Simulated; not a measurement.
The parent structure is WS2 (space group P6_3/mmc, No. 194; a = 3.1147 Å, c = 11.7724 Å; layered, stacked along the Cartesian z axis). Axes: x lies along a and z along c of the hexagonal cell.

The values are results of PBEsol-D3(BJ), PAW, 420 eV (spin-orbit coupling left out), not measurements.

Before the change:

Band gap: 0.65 eV
Hole mass: 0.96 mₑ along c, 0.46 mₑ across (at Γ)
Gap character: indirect, Γ → K–Γ (44 % along)

The change: uniaxial strain ε_zz = +0.60 %, all other strain components held at zero; the atoms relax in the strained cell.

Task: What does the calculation give for the band gap, stress, energy relative to the base, hole mass and gap character after the change?

Result: The band gap increases by 0.04 eV to 0.69 eV; the stress (xx, yy, zz, yz, xz, xy; compression positive) amounts to (-0.09, -0.09, -0.57, 0.00, 0.00, 0.00) GPa; the energy stays essentially unchanged; the hole mass becomes 0.92 mₑ along z, 0.49 mₑ across (at Γ) (base: 0.96 mₑ along c, 0.46 mₑ across (at Γ)); the gap character is still indirect, Γ → K–Γ (44 % along).

With W present, leaving out spin-orbit coupling can change the band edges. Effective masses come from finite differences of ±0.01 Å⁻¹. No phonon test of stability was made.
